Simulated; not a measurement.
```
CELL_PARAMETERS angstrom
      4.76290     4.76290     0.00000
     -4.73669     4.73669     0.00000
      0.00000     0.00000     6.24145
ATOMIC_POSITIONS crystal
  Ti 0.00000 0.00000 0.97845
  Ti 0.00000 0.00000 0.46320
  Ti 0.50000 0.50000 0.00717
  Pb 0.50000 0.50000 0.49843
  Ti 0.50000 0.00000 0.28392
  Ti 0.50000 0.00000 0.79030
  Ti 0.00000 0.50000 0.24205
  Pb 0.00000 0.50000 0.75700
  O  0.30137 0.00000 0.99251
  O  0.30452 0.00000 0.49341
  O  0.79623 0.50000 0.02923
  O  0.81315 0.50000 0.47810
  O  0.50000 0.29020 0.22650
  O  0.50000 0.30052 0.77521
  O  0.00000 0.80936 0.24675
  O  0.00000 0.81909 0.74802
  O  0.50000 0.70980 0.22650
  O  0.50000 0.69948 0.77521
  O  0.00000 0.19064 0.24675
  O  0.00000 0.18091 0.74802
  O  0.69863 0.00000 0.99251
  O  0.69548 0.00000 0.49341
  O  0.20377 0.50000 0.02923
  O  0.18685 0.50000 0.47810
```

The numbers are results of PBE (plane waves to 420 eV, PAW), not measurements. No spin–orbit coupling; the runs are not spin-polarised; with elements this heavy it can move edges by tenths of an eV. Its k-point mesh 4×4×4, Fermi–Dirac width 0.01 eV.

**Question.** Give the composition and order of this alloy cell, and its volume, bond lengths and gap.

**Answer.** A 24-atom cell of (Ti,Pb)O2 started in the rutile structure, site fractions Ti 0.750, Pb 0.250, short-range order -0.33 among the nearest mixed sites of the first mixed sublattice (0 is random, a negative value favours unlike neighbours), space group Pmm2 at the end, an ordered arrangement that its symmetry holds.
The volume per atom is 11.73 Å³ and the O–Ti bonds (within 1.22 times the sum of covalent radii) comes out as 2.009 Å on average, from 1.839 to 2.273 (36). The O–Pb bonds (within 1.22 times the sum of covalent radii) is 2.162 Å on average, from 2.113 to 2.204 (12). The check of the structure type comes out as not passed: over a tenth of the atoms count other neighbours than the ideal type within 1.2 times their shortest bond (scaled by covalent radii), so no mixing enthalpy is given and the PBE gap over the mesh and listed points off it is 1.08 eV.
